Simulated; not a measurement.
## Point defect V_Ti+V_Si in metastable TiSi2 (Cmcm)

These are PBE, PAW (plane waves to 420 eV) values and carry that method's errors. Set-up: 144-site cell; 3×3×4 shifted k-points; start: the Ti site; Si(1) 2.67 Å away; no Hubbard U; not converged in cell size; the relaxation kept the symmetry of the starting site; relaxed from one start, so a lower configuration may exist; flagged in the runs: a host that isn't quite at rest in this cell.

Neighbours after relaxation, in Å: of the emptied Ti site: Si 2.42, Si 2.42, Si 2.44, Si 2.44, Si 2.54, Si 2.55, Si 2.55; of the emptied Si site: Si 2.38, Si 2.38, Si 2.38, Si 2.38, Ti 2.71, Ti 2.71, Ti 2.75.

Formation energies E_f are those of the neutral cell. Chemical conditions: Si-rich (Δμ(Si) = 0.00 eV, Δμ(Ti) = -1.70 eV; only phases computed here count, gases as isolated molecules at 0 K); Ti-richest allowed (Δμ(Si) = -0.15 eV, Δμ(Ti) = -1.40 eV, bounded by TiSi (Pnma); only phases computed here count, gases as isolated molecules at 0 K). Reference phases: Si: silicon, Ti: hcp Ti.

The name describes the start; the neighbours show where the atoms ended.

```tsv
charge	moment (μB)	largest move off a lattice site (Å)	E_f, Si-rich (eV)	E_f, Ti-richest allowed (eV)
0	not spin-polarised	0.23	1.98	2.13
```

Flagged in the runs: a host that isn't quite at rest in this cell.

All states together cost around 5 core-hours (rough).
